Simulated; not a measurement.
# hypothetical cubic perovskite RbHgI3 with two functionals, biaxial strain +0.39 %, plane normal [110], relaxed out of plane

Take RbHgI3 in the cubic perovskite structure (space group Pm-3m, No. 221; a = 6.052 Å; a hypothetical phase, not in the database extracts checked) as the base. Axes: x, y, z lie along the cube axes.

(Cell as relaxed with PBE.)

Levels (PAW): PBE (420 eV, spin-orbit coupling left out); PBEsol (420 eV, no SOC).

Each level relaxes its own structure.

```tsv
base	PBE	PBEsol
volume per atom	44.34 Å³	41.14 Å³
lattice parameter a	11.437 bohr	11.155 bohr
band gap	zero	zero
```

Modification: biaxial strain +0.39 %, plane normal [110], relaxed out of plane (Cartesian); in-plane vectors clamped, the third vector and the atoms free.

| quantity | PBE | PBEsol |
|---|---|---|
| shortest interatomic distance | 5.718 bohr | (withheld) |
| pressure (mean of the normal stresses, compression positive) | -0.1 GPa | (withheld) |
| energy relative to the base (free energy F) | +0.1 meV/atom | (withheld) |

Predict the PBEsol column.


- shortest interatomic distance, PBEsol: 5.576 bohr
- pressure (mean of the normal stresses, compression positive), PBEsol: -0.1 GPa
- energy relative to the base (free energy F), PBEsol: +0.1 meV/atom

PBE's shortest interatomic distance lies 0.1411 bohr above PBEsol's (2.5 %); the two agree on the pressure and energy relative to the base. Neither level is exact; PBEsol is the comparison here, not a measurement.

Without a gap, meshes like the base's 8×8×8 leave anisotropic stresses uncertain by several tenths of a GPa, and small strain energies with them. No phonon test of stability was made. All final runs are without spin polarisation. Many cubic perovskites are stable only at high temperature; tilts and polar distortions were not tested. A zero or small gap of RbHgI3 can be the functional's error rather than a property of the material.
